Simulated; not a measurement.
A structure of (SrSnO3)1/(NaTaO3)7 cubic perovskite (001) superlattice on SrSnO3 (SrSnO3 and NaTaO3 held in this type, which need not be the stable form; untilted, as the cell's symmetry holds it, where a distortion can lie lower) off equilibrium:

```yaml
crystal:
  lattice:
    - [4.10695, 0.00000, 0.00000]
    - [0.00000, 4.10695, 0.00000]
    - [0.00000, 0.00000, 31.30977]
  atoms:
    - { symbol: Sr, position: [0.00000, 0.00000, 0.00000] }
    - { symbol: O, position: [0.50000, 0.50000, 0.00000] }
    - { symbol: Sn, position: [0.50000, 0.50000, 0.06559] }
    - { symbol: O, position: [0.50000, 0.00000, 0.06559] }
    - { symbol: O, position: [0.00000, 0.50000, 0.06559] }
    - { symbol: Na, position: [0.00000, 0.00000, 0.12941] }
    - { symbol: O, position: [0.50000, 0.50000, 0.12941] }
    - { symbol: Ta, position: [0.50000, 0.50000, 0.19147] }
    - { symbol: O, position: [0.50000, 0.00000, 0.19147] }
    - { symbol: O, position: [0.00000, 0.50000, 0.19147] }
    - { symbol: Na, position: [0.00000, 0.00000, 0.25353] }
    - { symbol: O, position: [0.50000, 0.50000, 0.25353] }
    - { symbol: Ta, position: [0.50000, 0.50000, 0.31559] }
    - { symbol: O, position: [0.50000, 0.00000, 0.31559] }
    - { symbol: O, position: [0.00000, 0.50000, 0.31559] }
    - { symbol: Na, position: [0.00000, 0.00000, 0.37765] }
    - { symbol: O, position: [0.50000, 0.50000, 0.37765] }
    - { symbol: Ta, position: [0.50000, 0.50000, 0.43970] }
    - { symbol: O, position: [0.50000, 0.00000, 0.43970] }
    - { symbol: O, position: [0.00000, 0.50000, 0.43970] }
    - { symbol: Na, position: [0.00000, 0.00000, 0.50176] }
    - { symbol: O, position: [0.50000, 0.50000, 0.50176] }
    - { symbol: Ta, position: [0.50000, 0.50000, 0.56382] }
    - { symbol: O, position: [0.50000, 0.00000, 0.56382] }
    - { symbol: O, position: [0.00000, 0.50000, 0.56382] }
    - { symbol: Na, position: [0.00000, 0.00000, 0.62588] }
    - { symbol: O, position: [0.50000, 0.50000, 0.62588] }
    - { symbol: Ta, position: [0.50000, 0.50000, 0.68794] }
    - { symbol: O, position: [0.50000, 0.00000, 0.68794] }
    - { symbol: O, position: [0.00000, 0.50000, 0.68794] }
    - { symbol: Na, position: [0.00000, 0.00000, 0.75000] }
    - { symbol: O, position: [0.50000, 0.50000, 0.75000] }
    - { symbol: Ta, position: [0.50000, 0.50000, 0.81206] }
    - { symbol: O, position: [0.50000, 0.00000, 0.81206] }
    - { symbol: O, position: [0.00000, 0.50000, 0.81206] }
    - { symbol: Na, position: [0.00000, 0.00000, 0.87412] }
    - { symbol: O, position: [0.50000, 0.50000, 0.87412] }
    - { symbol: Ta, position: [0.50000, 0.50000, 0.93618] }
    - { symbol: O, position: [0.50000, 0.00000, 0.93618] }
    - { symbol: O, position: [0.00000, 0.50000, 0.93618] }
```

These are PBE (plane waves to 420 eV, PAW) values and carry that method's errors. No spin–orbit coupling; the runs are not spin-polarised. Its k-point mesh 9×9×1, Fermi–Dirac width 0.05 eV.

Task: What forces act on the atoms (eV/Å, in the order given), and what is the pressure?

Result: 
```
atom     Fx     Fy      Fz
----  -----  -----  ------
Sr1   0.000  0.000   1.859
O2    0.000  0.000  -2.759
Sn3   0.000  0.000   2.378
O4    0.000  0.000  -1.438
O5    0.000  0.000  -1.438
Na6   0.000  0.000  -0.021
O7    0.000  0.000   0.891
Ta8   0.000  0.000  -1.899
O9    0.000  0.000   0.340
O10   0.000  0.000   0.340
Na11  0.000  0.000  -0.112
O12   0.000  0.000   0.769
Ta13  0.000  0.000  -0.985
O14   0.000  0.000   0.171
O15   0.000  0.000   0.171
Na16  0.000  0.000  -0.123
O17   0.000  0.000   0.755
Ta18  0.000  0.000  -0.970
O19   0.000  0.000   0.168
O20   0.000  0.000   0.168
Na21  0.000  0.000  -0.124
O22   0.000  0.000   0.757
Ta23  0.000  0.000  -0.969
O24   0.000  0.000   0.168
O25   0.000  0.000   0.168
Na26  0.000  0.000  -0.124
O27   0.000  0.000   0.758
Ta28  0.000  0.000  -0.970
O29   0.000  0.000   0.168
O30   0.000  0.000   0.168
Na31  0.000  0.000  -0.126
O32   0.000  0.000   0.759
Ta33  0.000  0.000  -0.977
O34   0.000  0.000   0.170
O35   0.000  0.000   0.170
Na36  0.000  0.000  -0.232
O37   0.000  0.000   0.730
Ta38  0.000  0.000   0.874
O39   0.000  0.000   0.183
O40   0.000  0.000   0.183
```

Pressure: -5.36 GPa.
